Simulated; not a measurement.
```
Quantity                                                                                                    Result
-------------------------------------------------  ---------------------------------------------------------------
Surface                                            single layer of GaSe (symmetry P-6m2 as a slab, 4 atoms a cell)
Vacuum level minus Kohn-Sham valence edge                                                                  5.81 eV
Vacuum level minus Kohn-Sham conduction edge                                                               3.98 eV
Gap of the slab on its mesh                                                                                1.83 eV
Apparent barrier, filled states, bias minus 1.3 V                                            6.0 eV (κ = 1.25 1/Å)
Apparent barrier, filled states, bias minus 1.9 V                                            6.2 eV (κ = 1.28 1/Å)
Apparent barrier, empty states, bias plus 1.3 V                                              3.7 eV (κ = 0.98 1/Å)
Apparent barrier, empty states, bias plus 1.9 V                                              3.9 eV (κ = 1.02 1/Å)
```

These are PBE, Tersoff-Hamann images (plane waves, PAW) values and carry that method's errors.

The apparent barrier is ħ²κ²/2m, with κ from the fall of the mean window density between 3.5 and 5 Å; states of large in-plane momentum fall faster than their energy alone says. Mesh 18×18×1, no spin-orbit coupling, no spin polarisation; biases count from the run's Fermi level.
